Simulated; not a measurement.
# Band gap of cubic perovskite BaZrO₃: levels of theory against measurement

Reference value: 5.3 eV (measured, temperature not stated, no zero-point or thermal correction, first of three measured values (5.3, 4.86, 4.8), which range from 4.8 to 5.3; as tabulated in Lindman et al. (2015), arXiv:1503.06612).

Q: What do LDA+SOC, PBE-D3(BJ), r²SCAN+rVV10, PBE0+SOC give, and how far is each from the reference?

A: 
```csv
level (code),value (eV),cell (Å³/atom),difference (eV)
LDA+SOC,3.10 (indirect),14.72,-2.20
PBE-D3(BJ),3.22 (indirect),14.85,-2.08
r²SCAN+rVV10,3.74 (indirect),14.75,-1.56
PBE0+SOC,5.44 (indirect),14.72,+0.14
```

Of the ranked levels PBE0+SOC (+0.14 eV) comes nearest. Farthest off among them: LDA+SOC (-2.20 eV). Of the ranked levels only PBE0+SOC lands within 1 eV.

Semilocal Kohn–Sham gaps run low as a rule, and all computed gaps are for a static lattice, while measured ones hold electron–phonon shifts unless said otherwise. Levels without +SOC have no spin–orbit coupling; where heavier elements are present it shifts gaps, mostly down, and can invert bands.  Values are at the measured cell; PBE-D3(BJ) at the level's own relaxed cell; r²SCAN+rVV10 at the level's own relaxed cell. Cutoffs and k meshes differ between the levels. The program's density-functional and Hartree–Fock values are scalar-relativistic unless marked +SOC, with PAW data made under PBE.

Differences are worked out from the printed values.

The program is a quantum-chemistry and plane-wave code.
